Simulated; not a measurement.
Competing configurations of interstitial P in chalcopyrite ZnGeP2, charge −1, each relaxed. Neighbours of the defect centre in Å:

A. started at void with 2Ge2Zn nearest: P 2.12, Ge 2.23, Zn 2.49, P 2.77, P 2.82, Zn 2.94, Ge 3.20
B. started at void with 4P nearest: P 2.15, Ge 2.27, Zn 2.31, P 2.97, Ge 3.02, P 3.05

Level of theory: PBE, PAW (plane waves to 420 eV). Set-up: 64-site cell; 2×2×2 shifted k-points; host gap 1.14 eV; charged states image-corrected; energies good to tenths of an eV; flagged in the runs: for some of the defects a doubtful potential alignment, a host whose relaxation on this sampling wasn't shown to rest, a strain field that reaches the edge of the cell.

A is the lowest of those found; B lies 0.13 eV above it. The first two lie within the error of this cell.
